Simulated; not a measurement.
Response to strain in Si3N4

The parent structure is a hypothetical cubic form of Si3N4 (willemite-II type) with four-coordinated Si (space group I-43d, No. 220; a = 6.4548 Å), not the usual α or β phase or the high-pressure spinel. Axes: x, y, z lie along the cube axes.

Strains are applied to the cell and any free atomic positions relax.

All numbers come from PBEsol/PAW, scalar-relativistic without spin-orbit coupling.

Notes on the quantities. energy relative to the base: free energy F.

```tsv
variant	band gap	largest internal atomic displacement	volume per atom	energy relative to the base
base	3.97 eV	–	9.60 Å³	0 meV/atom
isotropic strain +1.40 %	3.81 eV	0.018 Å	10.01 Å³	[?]
uniaxial strain ε_yy = +2.11 %	[?]	0.011 Å	9.81 Å³	+4.9 meV/atom
tensor shear ε_yz = +3.16 %	3.56 eV	0.037 Å	9.60 Å³	[?]
```

**Question.** Complete the table.

**Answer.** 
- isotropic strain +1.40 %, energy relative to the base: +13 meV/atom
- uniaxial strain ε_yy = +2.11 %, band gap: 3.88 eV
- tensor shear ε_yz = +3.16 %, energy relative to the base: +25 meV/atom

No phonon test of stability was made.
